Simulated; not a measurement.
Base system: K2S in the anti-fluorite structure (space group Fm-3m, No. 225; a = 7.4620 Å). Axes: x, y, z lie along the cube axes.

It is then changed as follows: biaxial strain +2.00 %, plane normal [001], relaxed out of plane (Cartesian); in-plane vectors clamped, the third vector and the atoms free.

All numbers come from PBE/PAW, no spin-orbit coupling.

Question: Give the band edges at the high-symmetry points of the new zone, measured from its valence-band maximum.

Answer: 
```tsv
point	valence edge (eV)	conduction edge (eV)
Γ	-0.15	2.23
X	0.00	3.45
P	-0.02	3.70
N	-0.05	4.59
M	-0.05	3.51
S	-0.05	3.68
S₀	-0.05	3.68
R	-0.05	3.67
G	-0.05	3.67
```

The gap is 2.23 eV, indirect, X → Γ.

Whether these cells are dynamically stable was not tested. Labels are those of the standard path for the cell's own space group.
